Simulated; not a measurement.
**Cs$_{2}$NaBiF$_{6}$ (space group Fm-3m, No. 225)**

```
Cs2NaBiF6
1.0
    0.00000     4.57603     4.57603
    4.57603     0.00000     4.57603
    4.57603     4.57603     0.00000
Cs Na Bi F
2 1 1 6
Direct
  0.25000   0.25000   0.25000
  0.75000   0.75000   0.75000
  0.50000   0.50000   0.50000
  0.00000   0.00000   0.00000
  0.24697   0.24697   0.75303
  0.75303   0.75303   0.24697
  0.75303   0.24697   0.24697
  0.24697   0.75303   0.75303
  0.24697   0.75303   0.24697
  0.75303   0.24697   0.75303
```

Calculations: DFT with PBEsol, PAW potentials and a 420 eV plane-wave cutoff, scalar-relativistic without spin-orbit coupling, earlier PAW set. k-mesh 6×6×6 (Γ-centred); smearing 0.05 eV (Fermi–Dirac).

```yaml
volume_per_atom: 19.16 Å³
density: 5.30 g/cm³
band_gap: 4.97 eV, indirect, W → Γ–X (20 % along)
Lowest conduction-band minima above the VBM: a point along ⟨100⟩, about 0.1 Å⁻¹ from Γ 4.97 eV; a point along ⟨111⟩, about 0.1 Å⁻¹ from Γ 4.97 eV; a point along ⟨110⟩, about 0.1 Å⁻¹ from Γ 4.97 eV
total_energy: -2970.473 eV/atom (σ→0; compares only within this code and set-up)
```

Spin-orbit coupling, missing from the scalar runs, can matter with Bi. No phonon test of stability was made.
